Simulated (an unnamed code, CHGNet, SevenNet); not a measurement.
**GaSe (P-6m2, No. 187): properties by level of theory**

| level (code) | equilibrium lattice constant a (Å) | c axis length (Å) |
|---|---|---|
| CHGNet 0.3.0 | 3.827 | 16.140 |
| SevenNet-l3i5 | (withheld) | (withheld) |
| LDA (unnamed code) | 3.714 | (withheld) |
| PBEsol (unnamed code) | 3.747 | 16.337 |

### Question
Complete the blanks.

### Answer

- SevenNet-l3i5, equilibrium lattice constant a (Å): 3.820
- SevenNet-l3i5, c axis length (Å): 17.392
- LDA (unnamed code), c axis length (Å): 15.639

Caveats: LDA has no dispersion term either, though it tends to give short spacings of layers, chains or molecules (LDA); the cell comes from a level without a dispersion term, which matters for the spacing of layers, chains or molecules (PBEsol); the training data are PBE and PBE+U, without a dispersion term (CHGNet 0.3.0, SevenNet-l3i5). The unnamed code's density-functional and Hartree–Fock values are scalar-relativistic unless marked +SOC, with PAW data made under PBE.

Computed values are for the static lattice.
